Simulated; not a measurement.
Ba(Ti,Hf)O3: Ba4HfTi3O12

A 20-atom cell of Ba(Ti,Hf)O3 started in the perovskite structure, site fractions Ti 0.750, Hf 0.250, short-range order -0.33 among the nearest mixed sites of the first mixed sublattice (0 is random, a negative value favours unlike neighbours), space group Pm at the end.

Level of theory: PBE (plane waves to 420 eV, PAW). No spin–orbit coupling; the runs are not spin-polarised; PBE gaps are too small against experiment. Its k-point mesh 4×4×3, Fermi–Dirac width 0.01 eV.

* **volume per atom**: 13.71 Å³
* **Ba–O bonds (within 1.22 times the sum of covalent radii)**: 2.896 Å on average, from 2.801 to 2.982 (48)
* **Ba–Ti bonds (within 1.22 times the sum of covalent radii)**: 3.541 Å on average, from 3.409 to 3.686 (24)
* **O–Ti bonds (within 1.22 times the sum of covalent radii)**: 2.034 Å on average, from 1.835 to 2.303 (18)
* **Ba–Hf bonds (within 1.22 times the sum of covalent radii)**: 3.562 Å on average, from 3.537 to 3.600 (8)
* **check of the structure type**: not passed: over a tenth of the atoms count other neighbours than the ideal type within 1.2 times their shortest bond (scaled by covalent radii), so no mixing enthalpy is given
* **PBE gap over the mesh and listed points off it**: 2.55 eV

```xyz
20
Lattice="4.0966 4.0953 0.0098 -4.0825 4.0811 0.0001 0.0097 0.0099 8.2029" Properties=species:S:1:pos:R:3 pbc="T T T"
Ba     0.0007     0.0348     0.0949
Ba     0.0227     0.0569     4.1375
Ba     0.0168     4.1319     0.0967
Ba     0.0260     4.1413     4.1407
Ti     2.1391     2.1724     2.2028
Ti     2.0508     2.0841     6.3318
Ti    -1.9464     2.1694     2.0942
Hf    -2.0395     2.0765     6.1957
O      2.0102     2.0436    -0.0299
O      2.0139     2.0482     4.0289
O     -2.0861     2.0308     0.0798
O     -2.0793     2.0369     4.0539
O     -2.0805     4.0258     2.0602
O     -2.0512     4.1590     6.1604
O      2.0079     4.0293     2.0648
O      2.0373     4.0525     6.1694
O     -0.0906     2.0367     2.0600
O      0.0429     2.0651     6.1612
O     -0.0869     6.1227     2.0655
O     -0.0634     6.1531     6.1694
```
